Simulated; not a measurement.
Start of a relaxation of (BeTe)3/(CdS)1 zinc blende (001) superlattice on Ge (CdS held in this type, which need not be the stable form):

```
CELL_PARAMETERS angstrom
      4.07765     0.00000     0.00000
      0.00000     4.07765     0.00000
      0.00000     0.00000    11.39947
ATOMIC_POSITIONS crystal
  Be 0.00000 0.00000 0.00000
  Te 0.50000 0.00000 0.12239
  Be 0.50000 0.50000 0.24479
  Te 0.00000 0.50000 0.36718
  Be 0.00000 0.00000 0.48958
  Te 0.50000 0.00000 0.61197
  Cd 0.50000 0.50000 0.73958
  S  0.00000 0.50000 0.87239
```

These are PBE (plane waves to 420 eV, PAW) values and carry that method's errors. Scalar-relativistic, without spin–orbit coupling. Its k-point mesh 6×6×2, Fermi–Dirac width 0.01 eV.

Held fixed: cell quantities a, b, angles; free forces relaxed under 0.02 eV/Å.

Problem. What does it relax into, and how much energy is released?

Solution. The energy falls by 1.061 eV, and the end has space group Pmm2, which the start had and the run cannot lower.

```
CELL_PARAMETERS angstrom
      4.07765     0.00000     0.00000
      0.00000     4.07765     0.00000
      0.00000     0.00000    11.45138
ATOMIC_POSITIONS crystal
  Be 0.00000 0.00000 0.99241
  Te 0.50000 0.00000 0.11364
  Be 0.50000 0.50000 0.23513
  Te 0.00000 0.50000 0.35699
  Be 0.00000 0.00000 0.47980
  Te 0.50000 0.00000 0.59854
  Cd 0.50000 0.50000 0.76725
  S  0.00000 0.50000 0.90413
```
